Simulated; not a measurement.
A (0001) superlattice of 6 layers of AlN and 6 of Al0.75Ga0.25N (both in the wurtzite type), in-plane lattice that of AlN; the cell holds Al42N48Ga6 (the alloy is one fixed pattern in a 16-atom cell, repeated, and so ordered). The layers are 15.1 Å (AlN) and 15.3 Å (Al0.75Ga0.25N) thick, and the averaged potential energy of an electron has a slope of +1.8 MV/cm × e in AlN.

Level of theory: PBE (plane waves to 420 eV, PAW). Spin–orbit coupling is left out. Its k-point mesh 5×5×1, Fermi–Dirac width 0.01 eV.

Task: What slope does periodicity ask of Al0.75Ga0.25N, and what drop builds up across AlN?

Result: The potential must return over a period, so the slope in Al0.75Ga0.25N is −(+1.8) × 15.1 / 15.3 = -1.8 MV/cm × e if the steps at the two interfaces cancel; the supercell shows -1.6. The drop across AlN is 0.27 eV.
